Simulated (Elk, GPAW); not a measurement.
## Tm (C2/m, 2 atoms in the cell) computed with different codes at matched settings

Self-consistent single point.

```
CELL_PARAMETERS angstrom
      3.56432     0.00000     0.00000
     -1.78216     3.08679     0.00000
      0.00000     0.00000     5.48957
ATOMIC_POSITIONS crystal
  Tm 0.33218 0.66447 0.24628
  Tm 0.66782 0.33553 0.75372
```
Moments meant for the start (each program seeds them in its own way; μB, in the order of the atoms Tm Tm): 2.0 2.0.

All programs got the same cell, k-point mesh and kind of occupations, and the same starting moments (in Elk's words: spinpol = true; swidth = 0.00367493 Ha); potentials, basis and cutoffs are each program's usual ones.

| code | model | size of the net moment (μB/atom) | k-points | cutoff |
|---|---|---|---|---|
| Elk | PBE, all-electron FP-LAPW, Elk's shipped species files, default APW+lo basis | 1.34 | 56 | rgkmax 7 |
| GPAW | PBE, GPAW PAW datasets PBE (gpaw-data 1.0.1) | 0.00 | 34 | 800 eV |

The net moments differ, which can mean other magnetic states; other values may part for that reason too.

The spread over the programs that give each value: size of the net moment within 1.34 μB/atom.

The starting cell comes from a database of computed structures (which also holds hypothetical and non-ambient phases and stackings), without a prior relaxation at this level. Its atoms were displaced at random from the sites of space group no. 194. On Elk's run: Spin-orbit coupling is off. The magnetic order is the one reached from the typed start; others were not searched systematically. With U or open f shells several self-consistent states can exist. The f electrons are in the valence without U or exact exchange, which can misplace them near the Fermi level. Spin-orbit terms, which matter for f shells, are left out. Values depend on the basis (sphere radii, cutoffs, local orbitals), which need not be converged. Without a gap this mesh is coarse (it stands for a supercell whose shortest vector is 16 Å).

Problem. Why do the programs differ, and what cannot be compared?

Solution. The two runs ended in different magnetic states: Elk's is ferromagnetic, while GPAW's lost its starting moments on both atoms and is non-magnetic, unlike real Tm with its local 4f moments. Which state a run reaches can depend on how the moments are seeded and on the path of the self-consistent cycle. Differences can also come from the potentials, where these differ, and from what each basis and cutoff leave unconverged. The zero of total energies and Fermi levels follows the potentials and each program's conventions, so they are not compared here. Elk treats all electrons, but the usual bases taken here (sphere radii, linearisation, local orbitals, empty states) were not tested for convergence, so the values are no reference for the others. Site moments depend on each program's spheres or projections; the total moment of the cell does not. The programs reduce the same mesh by symmetry to different extents, which changes the work and not the result.

Left out of this page: unnamed code (with a known weakness of the program); Quantum ESPRESSO and FLEUR (stopped by limits of time or memory).
